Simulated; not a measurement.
## NaNiO2 (C2/m, No. 12; start mp-19149)

The numbers are results of PBEsol (plane waves, PAW), not measurements.

Numerical settings: plane-wave cutoff 500 eV, 16×16×8 k mesh (along the axes of the cell as run), Fermi–Dirac smearing 0.05 eV, spin-polarised start, scalar-relativistic PAW data made under PBE.

Cell (relaxed at this level):

```xyz
4
Lattice="2.6751 -1.4160 0.0035 2.6751 1.4160 0.0035 -1.9619 0.0000 5.1560" Properties=species:S:1:pos:R:3 pbc="T T T"
Na     1.6941     0.0000     2.5814
Ni     0.0000     0.0000     0.0000
O     -0.0509     0.0000     4.1617
O      3.4391     0.0000     1.0012
```

```
Quantity                                          Result
-----------------------------------------------  -------
magnetic moment (largest site, within a sphere)  0.70 μB
```

Note: the magnetic order was assumed (ferromagnetic, with one Ni per cell), not searched for or taken from measurement; the relaxation could not lower the start's symmetry, so the cell can be a saddle point above a distorted one.

Moments are spin moments.

Computed values are for the static lattice.

A start named mp-… is a Materials Project structure, which can be a computed phase never made.
